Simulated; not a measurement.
Start of a relaxation of Cu-slab on HfN(111), Hf-ended-slab (a run towards one local minimum of the spacing) (layers strained to one cell):

```xyz
56
Lattice="6.3455 0.0000 0.0000 -3.1728 5.4954 0.0000 0.0000 0.0000 34.7750" Properties=species:S:1:pos:R:3 pbc="T T T"
Hf     0.0000     1.8318     9.0000
Hf    -1.5864     4.5795     9.0000
Hf     3.1728     1.8318     9.0000
Hf     1.5864     4.5795     9.0000
N      1.5864     0.9159    10.3048
N      0.0000     3.6636    10.3048
N      4.7591     0.9159    10.3048
N      3.1727     3.6636    10.3048
Hf     0.0000     0.0000    11.6096
Hf    -1.5864     2.7477    11.6096
Hf     3.1728     0.0000    11.6096
Hf     1.5864     2.7477    11.6096
N      0.0000     1.8318    12.9144
N     -1.5864     4.5795    12.9144
N      3.1728     1.8318    12.9144
N      1.5864     4.5795    12.9144
Hf     1.5864     0.9159    14.2192
Hf     0.0000     3.6636    14.2192
Hf     4.7591     0.9159    14.2192
Hf     3.1727     3.6636    14.2192
N      0.0000     0.0000    15.5240
N     -1.5864     2.7477    15.5240
N      3.1728     0.0000    15.5240
N      1.5864     2.7477    15.5240
Hf     0.0000     1.8318    16.8288
Hf    -1.5864     4.5795    16.8288
Hf     3.1728     1.8318    16.8288
Hf     1.5864     4.5795    16.8288
Cu     1.3598     0.2617    19.5918
Cu     0.9065     2.6168    19.5918
Cu     0.4532     4.9720    19.5918
Cu     3.1728     1.8318    19.5918
Cu     2.7195     4.1870    19.5918
Cu     5.4390     1.0467    19.5918
Cu    -1.3598     3.4019    19.5918
Cu    -2.2663     4.4486    21.6529
Cu     0.4533     1.3084    21.6529
Cu     0.0000     3.6636    21.6529
Cu     2.7195     0.5234    21.6529
Cu     2.2663     2.8785    21.6529
Cu     1.8130     5.2337    21.6529
Cu     4.5325     2.0935    21.6529
Cu     0.0000     0.0000    23.7141
Cu    -0.4532     2.3552    23.7141
Cu    -0.9065     4.7103    23.7141
Cu     1.8130     1.5701    23.7141
Cu     1.3598     3.9253    23.7141
Cu     4.0793     0.7851    23.7141
Cu     3.6260     3.1402    23.7141
Cu     1.3598     0.2617    25.7752
Cu     0.9065     2.6168    25.7752
Cu     0.4532     4.9720    25.7752
Cu     3.1728     1.8318    25.7752
Cu     2.7195     4.1870    25.7752
Cu     5.4390     1.0467    25.7752
Cu    -1.3598     3.4019    25.7752
```

The numbers are results of PBE+D3(BJ) (plane waves to 420 eV, PAW), not measurements. Scalar-relativistic, without spin–orbit coupling. Its k-point mesh 6×6×1, Fermi–Dirac width 0.05 eV. A dipole correction is on.

Held fixed: the whole cell; x and y of atoms 43, 44, 45, 46, 47, 48, 49, 50, 51, 52, 53, 54, 55, 56 are held; free forces relaxed under 0.02 eV/Å.

### Question
What does it relax into, and how much energy is released?

### Answer
The energy falls by 2.271 eV, and the end has space group P3, which the start had and the run cannot lower; the largest move of an atom within the cell is 0.382 Å (Cu29).

```xyz
56
Lattice="6.3455 0.0000 0.0000 -3.1728 5.4954 0.0000 0.0000 0.0000 34.7750" Properties=species:S:1:pos:R:3 pbc="T T T"
Hf     0.0002     1.8319     9.1582
Hf    -1.5863     4.5793     9.1582
Hf     3.1728     1.8318     9.1595
Hf     1.5862     4.5795     9.1582
N      1.5859     0.9156    10.4606
N      0.0000     3.6636    10.4602
N      4.7596     0.9157    10.4606
N      3.1727     3.6641    10.4606
Hf     0.0000     0.0000    11.7131
Hf    -1.5865     2.7479    11.7120
Hf     3.1730     0.0000    11.7120
Hf     1.5862     2.7475    11.7120
N     -0.0005     1.8318    13.0687
N     -1.5862     4.5799    13.0687
N      3.1728     1.8318    13.0654
N      1.5866     4.5791    13.0687
Hf     1.5928     0.9176    14.4226
Hf     0.0000     3.6636    14.4183
Hf     4.7545     0.9206    14.4226
Hf     3.1710     3.6572    14.4226
N      0.0000     0.0000    15.6660
N     -1.5947     2.7435    15.6789
N      3.1733     0.0093    15.6789
N      1.5942     2.7425    15.6789
Hf     0.0007     1.8356    16.9458
Hf    -1.5834     4.5770    16.9458
Hf     3.1728     1.8318    17.0255
Hf     1.5827     4.5781    16.9458
Cu     1.3286     0.3596    19.2238
Cu     0.9783     2.7002    19.2507
Cu     0.3452     4.9925    19.2507
Cu     3.1728     1.8318    19.6182
Cu     2.8199     4.1650    19.2238
Cu     5.3698     0.9708    19.2238
Cu    -1.3234     3.2981    19.2507
Cu    -2.2561     4.4425    21.3958
Cu     0.4535     1.3202    21.3958
Cu     0.0000     3.6636    21.4399
Cu     2.7044     0.5069    21.5607
Cu     2.2595     2.8998    21.5607
Cu     1.8026     5.2280    21.3958
Cu     4.5543     2.0886    21.5607
Cu     0.0000     0.0000    23.5174
Cu    -0.4533     2.3552    23.6085
Cu    -0.9065     4.7103    23.6085
Cu     1.8130     1.5701    23.6313
Cu     1.3598     3.9253    23.6085
Cu     4.0793     0.7851    23.6313
Cu     3.6260     3.1402    23.6313
Cu     1.3598     0.2617    25.7339
Cu     0.9065     2.6168    25.7702
Cu     0.4533     4.9720    25.7702
Cu     3.1728     1.8318    25.7931
Cu     2.7195     4.1869    25.7339
Cu     5.4390     1.0467    25.7339
Cu    -1.3598     3.4019    25.7702
```
